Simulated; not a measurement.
The reference is KCl in the rock salt structure (space group Fm-3m, No. 225; a = 6.381 Å). Axes: x, y, z lie along the cube axes.

All numbers come from Kohn–Sham DFT with the PBE functional, run with PAW and 420 eV plane waves, no SOC.

Base values:

```
Quantity               Result
-------------  --------------
Valley order        Γ 5.05 eV
Electron mass  0.45 mₑ (at Γ)
```

One thing is altered: uniaxial strain ε_zz = −2.50 %, all other strain components held at zero; the atoms relax in the strained cell.

**Question.** Estimate the effect on the valley order.

**Answer.** The valley order (the lowest conduction-band minima on the path, energy above the VBM, named in the base's zone) goes from Γ 5.05 eV to Γ 5.12 eV; X along [001] 6.50 eV; X along [100] 6.54 eV.

**Question.** What does the calculation give for the electron mass after the change?

**Answer.** The electron mass goes from 0.45 mₑ (at Γ) to 0.47 mₑ along z, 0.44 mₑ across (at Γ).

**Question.** How does this affect the energy relative to the base?

**Answer.** The energy grows by 2.6 meV/atom.

The levels and masses belong to the bands next to the band gap. Effective masses come from finite differences of ±0.01 Å⁻¹. No phonon test of stability was made.
